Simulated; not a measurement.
Al on the (0001) surface of wurtzite GaN (2x2 Ga adatom at T4; a constructed slab, bottom: 3 H on 4 bottom sites), one in a cell of 36 Å², started at the site 'top Ga'

Host crystal: wurtzite GaN, with a band gap (PBE, scalar-relativistic without spin-orbit coupling).

These are PBE (plane waves to 420 eV, PAW) values and carry that method's errors.

Slab: 45 atoms, 13.9 Å thick at the start with caps and adatoms under the adsorbate (thin: gaps and levels are the slab's own); k 4x4x1, smearing 0.01 eV, dipole-corrected; 23 atoms held, the rest relaxed; symmetry of the start imposed; spin-polarised, ending with about 0.9 μB a cell, a value that depends on the mesh; orders that need a larger cell were not tried, no spin-orbit, no U, no dispersion correction. The slab shows no gap over 0.04 eV on its mesh. At the end it is bonded to Ga. In PBE this state lies 0.91 eV over the lowest of the starts that converged ('hollow Ga-Ga-Ga').

The adsorption energy against an atom of fcc Al comes out as 175 kJ/mol. The change of the step from the bottom to the top vacuum level, against the clean slab is -0.63 eV. The energy released by relaxation comes out as 0.083 eV. The height of the binding atom over the mean of the host atoms within 0.3 Å of the top one comes out as 2.465 Å. The nearest host atoms of the binding atom is Ga at 2.46 Å, Ga at 4.64 Å, Ga at 4.64 Å, the largest move of a host atom comes out as 0.12 Å and the caution is the clean host was not checked against rearrangement in a larger or rattled cell.

A negative adsorption energy means that the adsorbate is more stable on the surface than in its reference.
